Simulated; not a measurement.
Start from KF in the rock salt structure (space group Fm-3m, No. 225; a = 5.421 Å). Axes: x, y, z lie along the cube axes.

The values are results of an electronic-structure code, PBE, PAW, cutoff 420 eV, no spin-orbit coupling, not measurements.

Base values:

The valence-band top at Γ is 0.00, 0.00, 0.00 eV and the electron mass is 0.55 mₑ (at Γ). The band gap comes out as 5.96 eV.

Now apply this change: tensor shear ε_xy = +1.43 % (engineering shear γ = 0.0286), atoms relaxed at fixed cell.

Question: What does the calculation give for the stress, valence-band top at Γ, electron mass, band gap and energy relative to the base after the change?

Answer: The stress (xx, yy, zz, yz, xz, xy; compression positive) comes out as (0.00, 0.00, -0.01, 0.00, 0.00, -0.39) GPa; the valence-band top at Γ (three highest levels, from the VBM) goes from 0.00, 0.00, 0.00 eV to 0.00, -0.02, -0.03 eV; the electron mass stays 0.55 mₑ (at Γ); the band gap drops by 0.02 eV to 5.94 eV; the energy goes up by 0.7 meV/atom.

The cells carry an imposed strain or load. Masses are band curvatures over ±0.01 Å⁻¹ around the edge. Whether these cells are dynamically stable was not tested.
